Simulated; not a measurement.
System: rock-salt ZnO (high-pressure phase). Method: rVV10 (plane waves, PAW).

Run with plane-wave cutoff 520 eV, 14×14×14 k mesh, Fermi–Dirac smearing 0.01 eV, scalar-relativistic PAW data made under PBE.

Pressure at four volumes; x = ln(V/10.287 Å³). One pressure is withheld.

```csv
V (Å³/atom),x,P (GPa)
9.669,-0.0620,11.70
10.287,0.0000,-0.01
10.698,0.0392,-5.91
10.904,0.0582,?
```

**Question.** Pass a parabola P(x) through the three rows shown, estimate the bulk modulus and its pressure derivative near zero pressure, and predict the withheld pressure.

**Answer.** Slopes between the rows: (-0.01 − (11.70))/(0.0000 − (-0.0620)) = -188.87 and (-5.91 − (-0.01))/(0.0392 − (0.0000)) = -150.51 GPa. Their difference over the span 0.1012 is c = 38.36/0.1012 = 379.1 GPa, so P(x) = 11.70 + (-188.87)(x − (-0.0620)) + 379.1 (x − (-0.0620))(x − (0.0000)). At the middle row B = −dP/dx = −[-188.87 + 379.1 × 0.0620] = 165.4 GPa, and B′ = dB/dP = 2c/B = 4.6. At x = 0.0582 the parabola gives -8.35 GPa; the run gives -8.40 GPa. The Birch–Murnaghan fit to the energies at all volumes has B0 = 164 GPa and B′ = 4.5.

Note: the relaxation could not lower the start's symmetry, so the cell can be a saddle point above a distorted one.
